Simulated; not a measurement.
Cell and atoms of amorphous C91 on fcc Cu (111): Atoms 1 to 48 are the crystal's; the lateral cell is the crystal's, and c was relaxed. No test for moments was run.

```
CELL_PARAMETERS angstrom
      7.70039     0.00000     0.00000
      0.00000     8.89165     0.00000
      0.00000     0.00000    19.70646
ATOMIC_POSITIONS crystal
  Cu 0.00828 0.18287 0.02716
  Cu 0.17017 0.43393 0.02855
  Cu 0.99741 0.68133 0.01957
  Cu 0.16558 0.93378 0.02900
  Cu 0.33394 0.18767 0.03123
  Cu 0.50779 0.43619 0.02452
  Cu 0.32632 0.68635 0.02406
  Cu 0.50025 0.93661 0.01851
  Cu 0.67689 0.18005 0.01539
  Cu 0.84421 0.42696 0.02232
  Cu 0.67415 0.69117 0.00363
  Cu 0.83096 0.93932 0.01225
  Cu 0.17502 0.09132 0.13412
  Cu 0.00796 0.34378 0.13117
  Cu 0.17411 0.59806 0.13082
  Cu 0.00591 0.84146 0.12815
  Cu 0.51154 0.08665 0.12880
  Cu 0.34390 0.34606 0.13151
  Cu 0.51119 0.59627 0.12633
  Cu 0.34518 0.84403 0.12948
  Cu 0.84253 0.08658 0.12706
  Cu 0.67608 0.33332 0.12355
  Cu 0.84204 0.59144 0.12496
  Cu 0.67634 0.83812 0.12073
  Cu 0.01334 0.99660 0.23844
  Cu 0.17739 0.24918 0.23707
  Cu 0.01724 0.50503 0.23577
  Cu 0.18565 0.75451 0.24082
  Cu 0.34414 0.99830 0.23837
  Cu 0.51100 0.24312 0.23184
  Cu 0.34705 0.50444 0.23398
  Cu 0.51255 0.74678 0.23349
  Cu 0.68208 0.99191 0.23219
  Cu 0.84740 0.24281 0.23366
  Cu 0.68312 0.49516 0.22673
  Cu 0.85001 0.74903 0.23164
  Cu 0.01196 0.14853 0.34978
  Cu 0.18287 0.40879 0.33733
  Cu 0.01812 0.66606 0.34285
  Cu 0.19643 0.89910 0.36202
  Cu 0.34596 0.15039 0.34287
  Cu 0.53006 0.40716 0.32851
  Cu 0.36053 0.65126 0.35348
  Cu 0.51757 0.90210 0.33793
  Cu 0.68102 0.15174 0.33543
  Cu 0.85554 0.40507 0.33407
  Cu 0.68832 0.65645 0.33205
  Cu 0.84079 0.90471 0.34265
  C  0.97310 0.80160 0.71226
  C  0.83097 0.39142 0.47465
  C  0.24830 0.37904 0.44262
  C  0.09542 0.16364 0.86401
  C  0.13988 0.85818 0.70336
  C  0.51166 0.56828 0.93974
  C  0.87724 0.11597 0.69561
  C  0.62063 0.47429 0.89831
  C  0.71129 0.16769 0.58198
  C  0.36808 0.97186 0.91598
  C  0.67535 0.11095 0.89082
  C  0.25724 0.87597 0.88231
  C  0.84270 0.66895 0.92318
  C  0.23545 0.27767 0.62872
  C  0.25386 0.21755 0.88565
  C  0.00611 0.77760 0.43395
  C  0.82246 0.04915 0.92010
  C  0.48453 0.21888 0.44851
  C  0.29319 0.71830 0.86110
  C  0.66794 0.48876 0.70338
  C  0.56740 0.09627 0.48120
  C  0.00034 0.03826 0.89907
  C  0.74835 0.11693 0.50902
  C  0.92927 0.65061 0.68972
  C  0.29140 0.23986 0.70261
  C  0.07476 0.89213 0.89764
  C  0.51880 0.06713 0.92704
  C  0.54574 0.35479 0.86438
  C  0.26221 0.44176 0.81763
  C  0.45141 0.29210 0.73097
  C  0.56416 0.19682 0.76544
  C  0.53215 0.17413 0.60932
  C  0.96768 0.92662 0.45882
  C  0.85192 0.29894 0.82655
  C  0.35677 0.15718 0.59464
  C  0.50771 0.78689 0.76146
  C  0.96993 0.49963 0.47883
  C  0.64999 0.58237 0.50316
  C  0.09044 0.03314 0.43593
  C  0.75293 0.01092 0.72709
  C  0.18054 0.13227 0.48846
  C  0.72093 0.83567 0.52833
  C  0.20124 0.11349 0.72811
  C  0.74844 0.39750 0.65194
  C  0.76024 0.61951 0.71788
  C  0.80039 0.52524 0.89334
  C  0.96365 0.99951 0.58271
  C  0.02759 0.54294 0.65179
  C  0.37316 0.65198 0.92768
  C  0.39423 0.68314 0.79582
  C  0.01453 0.14156 0.73989
  C  0.20821 0.56399 0.62511
  C  0.98805 0.20106 0.80477
  C  0.81168 0.86521 0.73746
  C  0.93038 0.41047 0.63260
  C  0.05010 0.25441 0.51756
  C  0.89451 0.13516 0.61972
  C  0.26196 0.96784 0.73793
  C  0.29170 0.70788 0.61100
  C  0.53724 0.85388 0.54298
  C  0.28245 0.04120 0.54312
  C  0.30728 0.43151 0.61044
  C  0.38590 0.53418 0.77714
  C  0.66383 0.24229 0.83179
  C  0.99434 0.74047 0.89644
  C  0.08951 0.50137 0.83980
  C  0.34074 0.12648 0.93519
  C  0.68564 0.75229 0.74704
  C  0.10975 0.40156 0.48474
  C  0.02740 0.27306 0.60120
  C  0.49963 0.45217 0.73280
  C  0.51829 0.58111 0.55235
  C  0.67025 0.45303 0.46255
  C  0.77591 0.69549 0.50641
  C  0.91616 0.43779 0.85212
  C  0.53214 0.37850 0.43164
  C  0.11466 0.64774 0.86069
  C  0.44315 0.71948 0.56998
  C  0.57920 0.04468 0.74223
  C  0.35049 0.33769 0.85676
  C  0.30407 0.22678 0.44954
  C  0.87213 0.24025 0.48574
  C  0.19878 0.83815 0.63228
  C  0.61585 0.32283 0.60669
  C  0.44610 0.93377 0.74719
  C  0.47580 0.44144 0.58325
  C  0.38217 0.47486 0.41522
  C  0.46011 0.98475 0.51654
  C  0.85042 0.96346 0.51931
  C  0.14607 0.94848 0.58556
  C  0.93791 0.65806 0.47355
```

Calculation: PBE, scalar-relativistic without spin-orbit coupling (plane waves to 420 eV, PAW).

The film was packed at random, melted and quenched on the CHGNet potential while the crystal's atoms were held, annealed with the faces free, and all was then relaxed with DFT. The hot cell started wider than the set density and was brought back towards it in steps. It is the lowest in DFT energy of 8 quenches. It is a model cell: composition and starting density were chosen by hand. No dispersion term was used.

Cut-offs for bonds: Cu-Cu 3.04 Å, Cu-C 2.50 Å, C-C 1.82 Å.

Q: Which bonds join crystal and film, and how many per nm² of interface (two interfaces a cell)?

A: Cu-C: 26 (19.0 per nm²).

Q: Give the coordination and bond lengths of the film's atoms.

A: 
```json
{
  "Mean coordination of C": "3.34 (64 with 3, 23 with 4, 4 with 5)",
  "Mean C-C bond": "1.465 Å (spread 0.068 Å, 139 counted)",
  "Bond angle at C": "mean 113.0°, spread 17.3°"
}
```
